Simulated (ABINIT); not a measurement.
ABINIT run on W2C (P-3m1, 3 atoms in the cell): self-consistent single point.

Method of the run: PBE, PAW (JTH v2.0 PBE PAW) (plane waves; ABINIT).

The change in words: lattice scaled by 0.98. Reference geometry:
```
CELL_PARAMETERS angstrom
      3.10167     0.00000     0.00000
     -1.55084     2.68613     0.00000
      0.00000     0.00000     4.72662
ATOMIC_POSITIONS crystal
  W  0.33333 0.66667 0.74633
  W  0.66667 0.33333 0.25367
  C  0.00000 0.00000 0.00000
```

Reference input (self-consistent single point, DFT, PBE, plane waves, PAW (JTH v2.0 PBE PAW)): pseudos = [W.GGA_PBE-JTH.xml, C.GGA_PBE-JTH.xml]; ecut = 21 Ha; pawecutdg = 42 Ha; pawxcdev = 0; occopt = 7; tsmear = 0.00367493 Ha; ngkpt = 10 10 6; nshiftk = 1; shiftk = 0 0 0; potentials = JTH v2.0 PBE PAW; nband = 22; kptopt = 1. This run's input differs from it in these lines:

```diff
@@ -3,6 +3,6 @@
 pseudos "W.GGA_PBE-JTH.xml, C.GGA_PBE-JTH.xml"
-acell 5.8613097943 5.8613097943 8.9320135157
+acell 5.7440834904 5.7440834904 8.7533739257
 rprim
-         1.0000000000    0.0000000322    0.0000000000
-        -0.5000000279    0.8660253877    0.0000000000
+         1.0000000000   -0.0000000121    0.0000000000
+        -0.4999999896    0.8660254098    0.0000000000
          0.0000000000    0.0000000000    1.0000000000
@@ -13,4 +13,4 @@
 xcart
-        -0.0000001091    3.3840287875    6.6662296472
-         2.9306548426    1.6920144882    2.2657838685
+         0.0000000400    3.3163481495    6.5329055620
+         2.8720417652    1.6581740401    2.2204683637
          0.0000000000    0.0000000000    0.0000000000
```

Log, with long lists cut:

```
--- !BeginCycle
solver: {iscf: 17, nstep: 50, nline: 4, wfoptalg: 10, }
tolerances: {tolvrs: 1.00E-12, }
...

     iter   Etot(hartree)      deltaE(h)  residm     nres2
 ETOT  1  -137.40521753009    -1.374E+02 1.351E+01 1.840E+01
 ETOT  2  -143.93267125151    -6.527E+00 8.271E-02 3.471E+01
 ETOT  3  -143.82905954852     1.036E-01 4.299E-02 7.293E+00
 ETOT  4  -143.81282913982     1.623E-02 1.324E-02 1.911E+00
 ETOT  5  -143.80557085968     7.258E-03 2.539E-02 1.737E-02
   [... 7 lines left out ...]
 ETOT 13  -143.80646409409    -7.788E-12 2.962E-04 7.045E-10
 ETOT 14  -143.80646409409    -4.547E-13 1.550E-04 1.085E-11
 ETOT 15  -143.80646409409     2.842E-13 1.627E-04 1.214E-12
 ETOT 16  -143.80646409409    -1.421E-13 9.661E-05 9.568E-14
 At SCF step   16       nres2   =  9.57E-14 < tolvrs=  1.00E-12 =>converged.

 Cartesian components of stress tensor (hartree/bohr^3)
  sigma(1 1)= -2.81482887E-04  sigma(3 2)=  0.00000000E+00
  sigma(2 2)= -2.81482883E-04  sigma(3 1)=  0.00000000E+00
  sigma(3 3)= -3.42849551E-04  sigma(2 1)=  4.56595950E-12

 ----iterations are completed or convergence reached----

 reduced coordinates (array xred) for    3 atoms
       0.333333333333      0.666666666667      0.746330000004
       0.666666666667      0.333333333333      0.253669999996
       0.000000000000      0.000000000000      0.000000000000
 cartesian forces (eV/Angstrom) at end:
    1      0.00000000000000     0.00000000000000    -0.33466798812508
    2     -0.00000000000000    -0.00000000000000     0.33466798812508
   [... lines left out ...]
 Fermi (or HOMO) energy (hartree) =   0.38995   Average Vxc (hartree)=  -0.49012
   [... lines left out ...]
'-kT*entropy'       : -4.78036615399852E-04
total_energy        : -1.43806464050480E+02
total_energy_eV     : -3.91317289482690E+03
...

-Cartesian components of stress tensor (GPa)         [Pressure=  8.8833E+00 GPa]
- sigma(1 1)= -8.28151105E+00  sigma(3 2)=  0.00000000E+00
- sigma(2 2)= -8.28151093E+00  sigma(3 1)=  0.00000000E+00
- sigma(3 3)= -1.00869803E+01  sigma(2 1)=  1.34335144E-07

 Calculation completed.
```

The run converged in 16 iterations. Against the reference run the free energy goes down by 5.3 meV/atom, the pressure goes from -11.19 to 8.88 GPa and the largest force goes from 0.197 to 0.335 eV/Å.

The starting cell comes from a database of computed structures (which also holds hypothetical and non-ambient phases and stackings), without a prior relaxation at this level. Its lattice was rescaled by a random factor within 2.5 % of one. For this run, on top of that: lattice scaled by 0.98. Spin polarisation is off. With a pressure of about 9 GPa the cell is away from its equilibrium volume at this level.

Cost on one core of a shared machine: roughly 3 min.
